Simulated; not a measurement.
Model: MgO(100), 3x3 primitive surface cells, 3 layers, lowest layer fixed; cell 8.9 x 8.9 Å; about 4 Å thick over the host's atoms, 18 atoms held. These are PBE-D3(BJ) (plane waves to 420 eV, PAW) values and carry that method's errors. k mesh 1 x 1 x 1. The slab states were run without spin polarisation. Slab thickness, cell and mesh are as stated and are not converged limits. Energies are static: no zero-point or thermal part. Each state was relaxed from one prepared geometry.

One TMA a cell is brought to MgO(100). Relaxed result near the molecule:

```
atom    x (Å)   y (Å)  z (Å)
------  -----  ------  -----
Mg(0)   0.003  -0.004  5.227
O(1)    1.486   1.491  5.251
O(7)    1.487   4.464  5.274
O(13)   1.472  -1.518  5.245
Mg(18)  2.912  -0.072  5.317
O(19)   4.466   1.482  5.505
Mg(24)  2.943   3.019  5.277
O(25)   4.478   4.456  5.234
Mg(30)  2.986  -2.986  5.223
O(31)   4.474  -1.502  5.257
Mg(36)  6.010  -0.048  5.300
O(37)   7.445   1.493  5.241
Mg(42)  5.999   3.014  5.235
O(49)   7.456  -1.506  5.268
Al(b0)  4.344   1.290  7.372
C(b1)   3.880   3.093  8.097
H(b2)   2.938   3.547  7.735
H(b3)   3.720   2.958  9.180
H(b4)   4.655   3.865  7.982
C(b5)   6.096   0.543  7.998
H(b6)   6.931   1.256  7.959
H(b7)   5.920   0.315  9.064
H(b8)   6.479  -0.411  7.591
C(b9)   2.846   0.028  7.850
H(b10)  1.834   0.452  7.792
H(b11)  2.794  -1.019  7.517
H(b12)  3.072  -0.054  8.929
```

Problem. What is the adsorption energy against the free TMA and the slab before, and how much of it is dispersion?

Solution. -2.00 eV (negative: bound); the D3 term gives -0.90 eV of it. Al binds to a surface oxygen: O(19)-Al(b0) 1.88 Å. A methyl carbon also sits near a surface Mg: Mg(18)-C(b9) 2.54 Å. Mg(18)-Al(b0), 2.85 Å, is a near contact of two positively charged metal atoms, not a bond.

Here TMA is trimethylaluminium monomer, Al(CH3)3.
